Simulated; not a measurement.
Consider a 16-atom cell of (Al,Ga,In)As started in the zinc blende structure, site fractions Al 0.250, Ga 0.375, In 0.375, short-range order -0.08 among the nearest mixed sites of the first mixed sublattice (0 is random, a negative value favours unlike neighbours), space group Cm at the end. Its start:

```yaml
crystal:
  lattice:
    - [0.00000, 5.91930, 5.91930]
    - [5.91871, 0.00050, 5.91880]
    - [5.91840, 5.91849, 0.00081]
  atoms:
    - { symbol: Al, position: [0.00151, 0.99565, 0.00133] }
    - { symbol: In, position: [0.00587, 0.99983, 0.49643] }
    - { symbol: Ga, position: [0.00192, 0.50056, 0.00157] }
    - { symbol: Al, position: [0.00299, 0.50064, 0.49337] }
    - { symbol: Ga, position: [0.49762, 0.99896, 0.00580] }
    - { symbol: In, position: [0.49787, 0.99983, 0.49643] }
    - { symbol: Ga, position: [0.49595, 0.50056, 0.00157] }
    - { symbol: In, position: [0.49895, 0.50511, 0.49700] }
    - { symbol: As, position: [0.12945, 0.13019, 0.10655] }
    - { symbol: As, position: [0.11059, 0.13879, 0.64004] }
    - { symbol: As, position: [0.12287, 0.62735, 0.12690] }
    - { symbol: As, position: [0.11117, 0.61196, 0.63728] }
    - { symbol: As, position: [0.63382, 0.13019, 0.10655] }
    - { symbol: As, position: [0.61852, 0.11793, 0.64502] }
    - { symbol: As, position: [0.63131, 0.63049, 0.10690] }
    - { symbol: As, position: [0.63959, 0.61196, 0.63728] }
```

The mixing enthalpy is taken against the end members in the zinc blende type, relaxed in the same cell and mesh.

Calculation: PBE (plane waves to 420 eV, PAW). Spin–orbit coupling is left out; PBE gaps are too small against experiment. Its k-point mesh 4×4×4, Fermi–Dirac width 0.01 eV.

```csv
end member,weight,volume per atom (Å³),PBE gap (eV)
AlAs,0.250,23.52,1.51
GaAs,0.375,23.70,0.16
InAs,0.375,29.65,0.00
```

Q: Predict the alloy's volume, bond lengths, mixing enthalpy and gap.

A: 
| Item | Value |
|---|---|
| volume per atom | 25.79 Å³ |
| As–In bonds (within 1.22 times the sum of covalent radii) | 2.630 Å on average, from 2.606 to 2.653 (12) |
| As–Ga bonds (within 1.22 times the sum of covalent radii) | 2.524 Å on average, from 2.458 to 2.566 (12) |
| Al–As bonds (within 1.22 times the sum of covalent radii) | 2.510 Å on average, from 2.483 to 2.555 (8) |
| mixing enthalpy per site of the mixed sublattice | 53 meV |
| departure of the mean lattice parameter from Vegard's line | under 0.15 %, inside the noise of the relaxations |
| PBE gap over the mesh and listed points off it | closed or nearly so |
